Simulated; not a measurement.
Structure of amorphous Al32O48 (periodic cell):

```
Al2O3
1.0
    9.86837     0.13530    -0.07744
    0.13530     9.68712    -0.41131
   -0.07744    -0.41131     9.93461
Al O
32 48
Cartesian
  1.30586   7.84199   3.46499
  2.18502   3.56049   0.93857
  4.40629   4.98337   6.23115
  7.88935   7.53367   2.95931
  2.49620   1.48144   7.36716
  7.98474   3.69052   0.76646
  8.14349   4.83671   4.79969
  8.78722   9.06171   0.59527
  6.79054   7.72752   8.04777
  4.87581   2.88819   9.11746
  9.49946   6.58981   8.17572
  1.23893   5.78964   5.68246
  1.45838   8.62722   9.00406
  0.54998   0.86924   4.57037
  9.79492   2.31848   8.74959
  5.74603   3.41809   3.69926
  5.72034   2.34446   6.56060
  4.43448   1.21862   1.66958
  5.79126   5.55473   1.47844
  3.20482   5.34516   3.37414
  6.55434   0.40362   3.72522
  7.44095   4.41580   7.80176
  2.00714   4.42373   8.48741
  0.32781   3.87580   3.16791
  9.92768   6.11059   1.09032
  7.82934   0.54161   6.63708
  6.77287   0.84500   9.53871
  6.54216   7.46560   5.26464
  0.74945   9.23742   6.46178
  3.98508   6.59181   8.91181
  1.13753   1.21216   1.90384
  3.61615   7.82662   1.39902
  0.11871   4.73571   4.68585
  2.70448   7.93404  -0.20867
  0.32769   2.12577   3.32989
  2.87139   5.22535   5.12432
  1.68855   0.86873   5.90330
  4.15542   1.99703   7.47148
  8.01946   1.95506   0.68265
  7.45716   8.84124   9.27021
  7.87463   3.91049   6.22942
  4.80422   4.77026   2.84154
  9.39323   7.37989  -0.01623
  9.20452   4.59923   1.73088
  7.76917   6.19982   7.91977
  5.44169   6.27498   5.78450
  7.39218   3.91106   3.51081
  7.93304   6.58933   4.55428
  6.73473   1.45083   7.86140
  8.05530   9.29763   2.22121
  9.29840   0.95520   7.71954
  0.78690   2.49830   0.52898
  5.19487   1.70861   0.11343
  3.39743   5.36475   7.75227
  6.67758   1.24312   5.35664
  5.57851   1.76222   2.97239
  7.22483   8.54717   6.52366
  0.55678   9.63661   0.42708
  7.17078   6.54037   1.73331
  1.43045   9.51860   2.91117
  6.37297   8.42401   3.80847
  2.81845   1.92475   1.74812
  8.56026   3.65588   8.99425
  5.70958   3.92552   7.79543
  2.01561   0.00265   8.22063
  1.40215   2.81409   7.92280
  1.96348   4.34051   2.58527
  1.23693   7.54720   5.23448
  5.12888   7.63930   8.28074
  0.31363   7.99213   7.76674
  9.18755   0.08310   5.40612
  9.81751   7.17336   2.55951
  6.26635   4.17330   0.47429
  4.53058   6.47982   0.64863
  2.79978   7.02373   2.79895
  4.50129   9.24356   1.65303
  4.98717   3.47554   5.31566
  0.78048   5.40847   7.38358
  1.33561   5.22032   0.14871
  3.32677   3.51001   9.66075
```

Methods: PBE, scalar-relativistic without spin-orbit coupling; r2SCAN, scalar-relativistic without spin-orbit coupling. Neutral PBE cell, which sets geometry, pressure and energy: sampling: a 2×2×2 Γ-centred mesh; Fermi-Dirac width 0.02 eV; no spin polarisation.

It comes from a melt-quench run on a machine-learned potential (CHGNet), relaxed afterwards by DFT. O atoms were pushed apart during the dynamics, to hinder bonds among them. The hot cell started wider than the set density and was brought back towards it in steps. It is the lowest in DFT energy of 2 quenches. It is a model cell: composition and starting density were chosen by hand, and all elements were melted together. No dispersion term was used. The quench was far faster than any real one, so the model tends to hold more defects than a real film. A cell of this size samples the disorder only roughly. Volume and shape were free in the relaxation.

Give the pressure, the energy against reference phases and the spacing of the highest filled and lowest empty levels.


Pressure on a 2×2×2 Γ-centred mesh: 0.01 GPa
Largest force and stress component on that mesh (the relaxation ran on the zone centre alone): 0.02 eV/Å and 0.0 GPa
Energy relative to corundum (lowest mix at this level among the phases computed, not always the ambient ones): 0.136 eV/atom
Level gap on a 2×2×2 Γ-centred mesh (PBE): 3.51 eV
Level gap at the zone centre (PBE): 3.52 eV
Level gap at the zone centre (r2SCAN): 4.16 eV
Distance between the nearest levels spread over more than a fifth of the atoms or a third of the atoms of their main element (six at least) (PBE, zone centre): 4.28 eV

At PBE and the zone centre, how localised are the states just below and above the Fermi level (participation number: the atoms over which a state spreads)?

The highest filled state is spread over 3.1 atoms' worth, largest on O69, with weights by element (charge in smoothed Voronoi cells) O 0.95, Al 0.05. The lowest empty state is spread over 74.3 atoms' worth, largest on O75, with weights by element (charge in smoothed Voronoi cells) O 0.61, Al 0.39.

At PBE the levels at the filled edge of the gap are localised (band-tail or defect states), and the nearest spread-out levels lie 4.3 eV apart at the zone centre.

Cut-offs for bonds: Al-Al 2.66 Å, Al-O 2.36 Å, O-O 1.58 Å. Two cations that share two anions don't count as bonded, nor two that share one unless they lie closer than Al-Al 2.59 Å.
